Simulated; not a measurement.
The cell is made up: elements placed on another compound's structure type, so the phase may be hypothetical.

By r2SCAN, the system below comes out a metal.

Without scattering a metal conducts by its projected Fermi surface.

Consider the following.

```yaml
crystal:
  lattice:
    - [5.32954, 0.00000, 0.00009]
    - [1.77651, 3.84445, 0.00003]
    - [2.66474, 0.00000, 1.53855]
  atoms:
    - { symbol: Mo, position: [0.99038, 0.02885, 0.00000] }
    - { symbol: N, position: [0.58305, 0.25084, 0.00000] }
    - { symbol: N, position: [0.76055, 0.71837, 0.00000] }
```

Space group of this cell: R3m. The cell was relaxed by PBE-D3(BJ); by r2SCAN its mean pressure is 1.3 GPa.

The current flows along the normal of the first two printed cell vectors. The run is non-magnetic (no spin polarisation), though a magnetic state may lie lower, and has no spin-orbit coupling; the value is a mean over 0.1 eV about the Fermi level.

Task: Estimate the ballistic conductance per area that r2SCAN returns for this system.

Result: 0.77 × 10¹⁵ S/m² for both spins.
